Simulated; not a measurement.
# What biaxial strain +0.50 %, plane normal [111], relaxed out of plane does to BaZrO3

Start from BaZrO$_{3}$ in the cubic perovskite structure (space group Pm-3m, No. 221; a = 4.2272 Å). Axes: x, y, z lie along the cube axes.

Perturbation: tensile biaxial strain of 0.50 % in the plane normal to [111], as in epitaxy on a mismatched substrate; the out-of-plane cell vector and the atoms relax.

All numbers come from DFT with PBE, PAW potentials and a 420 eV plane-wave cutoff, no spin-orbit coupling. k-mesh 8×8×8 (Γ-centred); smearing 0.05 eV (Fermi–Dirac).

| quantity | base | changed | shift |
|---|---|---|---|
| volume per atom | 15.11 Å³ | 15.20 Å³ | +0.098 Å³ |
| space group | Pm-3m (No. 221) | R-3m (No. 166) | – |
| shortest interatomic distance | 2.114 Å | 2.118 Å | +0.0046 Å |
| energy relative to the base (free energy F) | 0 meV/atom | +0.6 meV/atom | +0.6 meV/atom |
| pressure (mean of the normal stresses, compression positive) | 0.1 kbar | -9.4 kbar | -9.5 kbar |
| band gap | 3.18 eV | 3.12 eV | -0.06 eV |
| gap character | – | indirect, T → Γ | – |
| smallest direct gap | 3.40 eV | 3.34 eV | -0.067 eV |
| electron mass | – | 0.57 mₑ out of plane, 0.48 mₑ in plane (at Γ) | – |
| hole mass | – | 2.4 mₑ out of plane, 1.0 mₑ in plane (at R) | – |
| out-of-plane strain | – | -0.35 % | – |
| mean in-plane stress (compression positive) | – | -1.4 GPa | – |

Effective masses come from finite differences of ±0.01 Å⁻¹. Whether these cells are dynamically stable was not tested. k-point labels follow each cell's own Brillouin zone.
